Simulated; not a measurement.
Starting structure for OH on monolayer 1H WS2, one in a 3x3 cell, started at the site 'hollow S-S-S'.

```yaml
crystal:
  lattice:
    - [9.56220, 0.00000, 0.00000]
    - [-4.78110, 8.28111, 0.00000]
    - [0.00000, 0.00000, 22.50000]
  atoms:
    - { symbol: W, position: [0.11111, 0.22222, 0.50000] }
    - { symbol: W, position: [0.11111, 0.55556, 0.50000] }
    - { symbol: W, position: [0.11111, 0.88889, 0.50000] }
    - { symbol: W, position: [0.44444, 0.22222, 0.50000] }
    - { symbol: W, position: [0.44444, 0.55556, 0.50000] }
    - { symbol: W, position: [0.44444, 0.88889, 0.50000] }
    - { symbol: W, position: [0.77778, 0.22222, 0.50000] }
    - { symbol: W, position: [0.77778, 0.55556, 0.50000] }
    - { symbol: W, position: [0.77778, 0.88889, 0.50000] }
    - { symbol: S, position: [0.22222, 0.11111, 0.56983] }
    - { symbol: S, position: [0.22222, 0.44444, 0.56983] }
    - { symbol: S, position: [0.22222, 0.77778, 0.56983] }
    - { symbol: S, position: [0.55556, 0.11111, 0.56983] }
    - { symbol: S, position: [0.55556, 0.44444, 0.56983] }
    - { symbol: S, position: [0.55556, 0.77778, 0.56983] }
    - { symbol: S, position: [0.88889, 0.11111, 0.56983] }
    - { symbol: S, position: [0.88889, 0.44444, 0.56983] }
    - { symbol: S, position: [0.88889, 0.77778, 0.56983] }
    - { symbol: S, position: [0.22222, 0.11111, 0.43017] }
    - { symbol: S, position: [0.22222, 0.44444, 0.43017] }
    - { symbol: S, position: [0.22222, 0.77778, 0.43017] }
    - { symbol: S, position: [0.55556, 0.11111, 0.43017] }
    - { symbol: S, position: [0.55556, 0.44444, 0.43017] }
    - { symbol: S, position: [0.55556, 0.77778, 0.43017] }
    - { symbol: S, position: [0.88889, 0.11111, 0.43017] }
    - { symbol: S, position: [0.88889, 0.44444, 0.43017] }
    - { symbol: S, position: [0.88889, 0.77778, 0.43017] }
    - { symbol: O, position: [0.00000, 0.00000, 0.60450] }
    - { symbol: H, position: [0.05752, 0.00000, 0.64005] }
```

The numbers are results of PBE (plane waves to 420 eV, PAW), not measurements.

Slab: 29 atoms; k 2x2x1, smearing 0.01 eV, dipole-corrected; 1 atoms held, the rest relaxed; no symmetry held; spin-polarised, no spin-orbit, no U, no dispersion correction. Held atoms (counted from 1): 5.

Q: Which atoms move most when this structure relaxes, how far, and what energy is gained?

A: the energy falls by 3.12 eV. The run ends with a moment of 1.0 μB a cell. At the end it is bonded to S. In PBE it is, or lies within 0.03 eV of, the lowest of the starts that converged. Moves over a fifth of the largest (Å, atoms counted from 1):

```tsv
atom	Δx	Δy	Δz
H29	-0.16	-1.74	0.76
O28	-0.32	-1.25	1.09
```

Path of the relaxation:

| step | E − E_final (eV) | largest force component (eV/Å) |
|---|---|---|
| 1 | 3.115 | 4.574 |
| 3 | 1.241 | 1.590 |
| 5 | 0.520 | 1.088 |
| 7 | 0.194 | 0.457 |
| 10 | 0.028 | 0.183 |
| 12 | 0.011 | 0.526 |
| 14 | 0.001 | 0.160 |
| 16 | 0.000 | 0.008 |
